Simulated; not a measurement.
**Cl on the 1x1 (101) (indexed on the two-atom tetragonal cell) surface of TiAl (cut with top plane Al + Ti), one in a 1x1 cell, started at the site 'top Al'**

All values below come from PBE (plane waves to 420 eV, PAW).

Set-up: 9 atoms, 7.1 Å thick at the start under the adsorbate (thin: gaps and levels are the slab's own); mesh 10x6x1; 0.1 eV smearing; dipole correction on; 4 atoms held, the rest relaxed; start symmetry kept, larger cells not searched; no spin, no spin-orbit, no U, no dispersion correction. At the end it is bonded to one Al and two Ti. In PBE it is, or lies within 0.03 eV of, the lowest of the starts that converged.

The adsorption energy against ½ Cl2(g) is -2.64 eV and the work function of the top face is 4.27 eV. The change of the work function is -0.030 eV. The change of the step from the bottom to the top vacuum level, against the clean slab is -0.019 eV, the energy released by relaxation is 1.59 eV and the height of the binding atom over the mean of the host atoms within 0.3 Å of the top one is 1.812 Å. The nearest host atoms of the binding atom, periodic images counted, are two Ti at 2.44 Å and one Al at 2.52 Å, the largest move of a host atom comes out as 0.14 Å and the note comes out as the adsorbate left its starting site by 1.7 Å. The cost is around 7 core-minutes (rough).

A negative adsorption energy means that the adsorbate is more stable on the surface than in its reference.
